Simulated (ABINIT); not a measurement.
# Bulk modulus against bond length in tetrahedral group IV and III-V semiconductors (ABINIT, PBE)

PBE in ABINIT (plane waves, norm-conserving pseudopotentials (PseudoDojo nc-sr-05 PBE standard)). For each crystal the pressures of the cell and of a copy with its lattice scaled by 0.98 give a modulus and a volume at zero pressure through Murnaghan's equation with B' set to 4; d is the bond length of an ideal tetrahedral net at that volume, d³ = (3√3/8)·V0 with V0 per atom. The number in brackets is the space group.

Here x stands for ln d, d in Å and y for ln B0, B0 in GPa.

| crystal | ln d, d in Å | ln B0, B0 in GPa | cell as run (Å³/atom) | k mesh | cutoffs |
|---|---|---|---|---|---|
| BN (216) | 0.451 | 5.90 | 5.91 | 11×11×11 | 1143 eV |
| SiC (216) | 0.641 | 5.34 | 10.36 | 10×10×10 | 1116 eV |
| AlN (186) | 0.645 | 5.26 | 10.70 | 12×12×7 | 1143 eV |
| Si (227) | 0.863 | 4.48 | 20.25 | 8×8×8 | 490 eV |
| GaP (216) | 0.870 | ? | 20.23 | 5×5×5 | 1088 eV |
| AlAs (216) | 0.909 | 4.21 | 22.67 | 8×8×8 | 1143 eV |
| GaSb (216) | 0.989 | 3.86 | 28.37 | 8×8×8 | 1088 eV |

Fit y of the 6 rows that show it with a straight line. With u = x - 0.75, the rows have u = -0.29900, -0.10900, -0.10500, 0.11300, 0.15900, 0.23900. Means: u -0.00033333, y 4.842. About the means, the sum of products is -0.79061 and the sum of squares of u is 0.20748; the slope is their ratio. Least squares gives y = 4.840 - 3.811·u. Residuals (row less fit): -0.079, 0.085, 0.020, 0.071, -0.024, -0.069; standard error 0.078 (degrees of freedom: 4). The slope means B0 ∝ d^(-3.8 ± 0.2) over these rows.

Estimate the missing y (x = 0.870); what did the run itself give?

u = 0.12000, so y = 4.840 - 3.811 × 0.12000 = 4.38. The calculation gives 4.36, 0.02 below the prediction (1.0 % of the range of y in the table). The row lies between fitted rows. From the scatter of the fitted rows alone, a prediction at this place has a standard error of 0.087, so the miss is 0.2 times that.

The cells are not relaxed at this level: typed lattice constants and structures from a database of calculations, some with the lattice rescaled by up to 2.5 %. The cells stand within a few GPa of zero pressure, and B' = 4 can still bias a soft crystal's B0 by several per cent. Internal coordinates are held, and ionicity, which also moves the modulus, is not in the fit. The rows, and the inner row withheld, were drawn at random from non-magnetic crystals of this class with sound runs on fine meshes; tables whose line scatters by over 5 % of the range aren't shown.
